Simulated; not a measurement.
Consider SiSe₂ (space group Ibam, No. 72; made of chains).

```
CELL_PARAMETERS angstrom
     -3.12043     4.99928     2.93889
      3.12043    -4.99928     2.93889
      3.12043     4.99928    -2.93889
ATOMIC_POSITIONS crystal
  Se 0.87940 0.79707 0.67647
  Se 0.37940 0.70293 0.08233
  Se 0.62060 0.29707 0.91767
  Se 0.12060 0.20293 0.32353
  Si 0.75000 0.75000 0.00000
  Si 0.25000 0.25000 0.00000
```

Cartesian axes are those of the cell as printed.

Method: r2SCAN/PAW, spin-orbit coupling left out.

For the base:

| Quantity | Result |
|---|---|
| Band gap | 2.31 eV |
| Width of the top valence band | 0.78 eV |

Modification: biaxial strain +1.10 %, plane normal [001], relaxed out of plane (Cartesian); in-plane vectors clamped, the third vector and the atoms free.

**Question.** Predict the new out-of-plane strain.

**Answer.** The out-of-plane strain comes out as -0.01 %.

**Question.** Estimate the effect on the band gap.

**Answer.** The band gap rises by 0.06 eV, from 2.31 eV to 2.37 eV.

**Question.** Estimate the effect on the width of the top valence band.

**Answer.** The width of the top valence band is nearly the same (0.78 eV against 0.76 eV).

A biaxial case was relaxed in a doubled cell and then solved in the primitive one. Whether these cells are dynamically stable was not tested. No dispersion term is included, though the crystal is made of layers, chains or molecules, so its spacings can come out too wide.
